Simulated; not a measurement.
**FeS2, pressure series**

The parent structure is FeS$_{2}$ (space group Pa-3, No. 205; a = 5.404 Å; non-magnetic).

Cell and atoms are relaxed at each pressure.

The values are results of PBE, PAW, 420 eV (no spin-orbit coupling), earlier PAW set, not measurements.

```json
[
 {"change": "base", "smallest direct gap": "0.44 eV", "band gap": "0.39 eV", "volume per atom": "13.15 Å³"},
 {"change": "pressure −2 GPa", "smallest direct gap": "0.45 eV", "band gap": "0.40 eV", "volume per atom": "13.32 Å³"},
 {"change": "pressure −1 GPa", "smallest direct gap": "0.45 eV", "band gap": "0.40 eV", "volume per atom": "13.23 Å³"},
 {"change": "pressure 0.9 GPa", "smallest direct gap": "0.43 eV", "band gap": "0.38 eV", "volume per atom": "13.07 Å³"},
 {"change": "pressure 2.1 GPa", "smallest direct gap": "0.43 eV", "band gap": "0.37 eV", "volume per atom": "12.98 Å³"},
 {"change": "pressure 4.5 GPa", "smallest direct gap": "0.41 eV", "band gap": "(withheld)", "volume per atom": "12.80 Å³"},
 {"change": "pressure 9 GPa", "smallest direct gap": "0.40 eV", "band gap": "0.34 eV", "volume per atom": "(withheld)"},
 {"change": "pressure 15 GPa", "smallest direct gap": "0.38 eV", "band gap": "0.30 eV", "volume per atom": "12.15 Å³"},
 {"change": "pressure 22.5 GPa", "smallest direct gap": "0.35 eV", "band gap": "0.27 eV", "volume per atom": "11.77 Å³"},
 {"change": "pressure 30 GPa", "smallest direct gap": "0.33 eV", "band gap": "0.24 eV", "volume per atom": "11.45 Å³"}
]
```

Q: What belongs in the blanks?

A: 
- pressure 4.5 GPa, band gap: 0.36 eV
- pressure 9 GPa, volume per atom: 12.50 Å³

Load acts through the strain it causes; cell and atoms are relaxed under it. Whether these cells are dynamically stable was not tested. No other phases were tried under pressure. Starting moments died away, wholly or in part, for the base; another magnetic solution may exist. All final runs are without spin polarisation. A zero or small gap of FeS2 under pressure 22.5 GPa and FeS2 under pressure 30 GPa can be the functional's error rather than a property of the material.
